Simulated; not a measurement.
The parent structure is Au in the fcc (Cu type) structure (space group Fm-3m, No. 225; a = 4.158 Å; relaxed with 0.1 eV smearing). Axes: x, y, z lie along the cube axes.

The values are results of PBE, no SOC, earlier PAW set, not measurements.

A first run, uniaxial strain ε_xx = +1.12 %, gives secant values C11 ≈ 140 GPa and C12 ≈ 130 GPa from its stress. A second run applies isotropic strain −1.51 %.

What does linear elasticity predict for the bulk modulus −ΔP/(ΔV/V₀) in the second run, and what does the run give?

Linear elasticity: (C11 + 2 C12)/3 = 130 GPa. The run gives 160 GPa; any difference comes from nonlinear terms at these strains and numerical noise.

No phonon test of stability was made.
